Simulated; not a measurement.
Data:

```xyz
10
Lattice="2.5955 1.3153 4.5789 -2.5955 1.3153 4.5789 0.0000 -3.1802 4.7565" Properties=species:S:1:pos:R:3 pbc="T T T"
Li     0.0050    -0.3802     9.7947
Li    -0.0050    -0.1054     2.8376
Ta     0.0207    -0.4797    13.7260
Ta    -0.0207    -0.2048     6.7688
O     -0.6838     1.0979     8.1264
O      1.5647    -0.5284     8.1988
O     -0.9728    -1.6056     8.1545
O      1.0308     1.0617     5.8205
O      0.6838    -1.8075     5.9257
O     -1.6227    -0.0155     5.7763
```

No spin polarisation.

Method: plane-wave PAW DFT at the PBE level (unnamed code 420 eV), no spin-orbit coupling, earlier PAW set. Γ-centred 8×8×8 mesh, Fermi–Dirac width 0.05 eV.

### Question
What pressure (mean of the normal stresses, compression positive) does the calculation give?

### Answer
10.5 kbar.

### Question
What space group does the calculation give?

### Answer
Cc (No. 9).

The cells carry an imposed strain or load. Whether these cells are dynamically stable was not tested. The cell was made from LiTaO₃ (space group R3c, No. 161) by this change: tensor shear ε_yz = −3.95 %.
